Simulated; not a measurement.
Given:

```
SnSe
1.0
    4.11063     0.00000     0.00000
    0.00000    11.50696     0.00000
    0.00000     0.00000     4.59194
Sn Se
4 4
Direct
  0.25000   0.88249   0.11713
  0.75000   0.61751   0.61713
  0.75000   0.11751   0.88287
  0.25000   0.38249   0.38287
  0.25000   0.14635   0.48569
  0.75000   0.35365   0.98569
  0.75000   0.85365   0.51431
  0.25000   0.64635   0.01431
```

No spin polarisation.

Calculations: r2SCAN+rVV10 (PAW; 500 eV plane waves; no spin-orbit coupling). Γ-centred 8×3×7 mesh, Fermi–Dirac width 0.05 eV.

Q: What mean stress in the xy plane (compression positive) does the calculation give?

A: +0.1 GPa.

Q: What is the computed band gap?

A: 0.87 eV.

The cells carry an imposed strain or load. Whether these cells are dynamically stable was not tested. The cell was made from SnSe in the GeS type structure (space group Pnma, No. 62; layered, stacked along the Cartesian y axis) by this change: biaxial strain −0.25 %, plane normal [001], relaxed out of plane.
